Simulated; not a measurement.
## InAs at 1020 K

System: InAs (zinc blende), cell In32As32, begun in the crystal structure, below the real material's melting point, though hot InAs loses arsenic in the open [in the run: it stayed crystalline; mean temperature 1090 K (target 1020 K); density 5.05 g/cm³, volume +12 % from the start crystal's (lattice constant 6.06 Å), which isn't thermal expansion alone: PBE's too large lattice constant and the cell's stretch are in it; mean pressure -0.6 GPa against a target of 0].

All values below come from PBE (plane waves, PAW).

```json
{
 "number_of_atoms": "64",
 "time_step": "3.0 fs; target pressure 0 GPa",
 "sampled_time": "2.6 ps (NVE); in preparation the cell's shape was held",
 "plane_wave_cutoff": "420 eV",
 "k-points": "Γ only",
 "Fermi-Dirac width": "0.088 eV",
 "spin": "not polarised; no spin-orbit coupling"
}
```

```yaml
mean_temperature: 1090 ± 5 K
mean_pressure: -0.55 ± 0.01 GPa
volume_per_atom: 31.2 Å³
density: 5.05 g/cm³
first peak of g(As-As): 4.44 Å, height 4.3
first peak of g(As-In): 2.71 Å, height 7.2
first minimum of g(As-In): near 3.7 Å (where g is nearly nil)
first peak of g(In-In): 4.46 Å, height 3.8
coordination of As (bonds up to As-In 3.66 Å): 4.00 (4-fold 100 %)
coordination of In (bonds up to As-In 3.66 Å): 4.00 (4-fold 100 %)
In-As-In angle: mean 109°, spread 10°, most frequent near 110°
As-In-As angle: mean 109°, spread 10°, most frequent near 110°
state: no diffusion is seen within 2.6 ps, and the crystal keeps its order
mean vibrational (phonon) frequency: 3.3 THz
list of vibrational (phonon) peaks (above a quarter of the tallest; of peaks within two resolution widths the taller alone): 1.3, 5.0 THz (resolution 0.8 THz)
```

Preparation at the same level, by Langevin dynamics: warm 0.12 ps from 2040 K down to 1020 K; settle 0.60 ps at 1020 K, volume free; hold 0.18 ps at 1020 K. The cell wasn't fully relaxed to the target pressure: the run's mean is -0.6 GPa. A crystal that survives a few picoseconds in a small periodic cell needn't be the stable phase at this temperature. On the run's last frame a denser k-mesh moved the forces by 0.050 eV/Å rms, the static pressure by -0.56 GPa and the free energy by -48 meV/atom, which is about how far such values are converged. Warnings of the run: stress scf threshold loose, symmetry auto disabled.

The run lasts picoseconds, in a cell of about a nanometre.
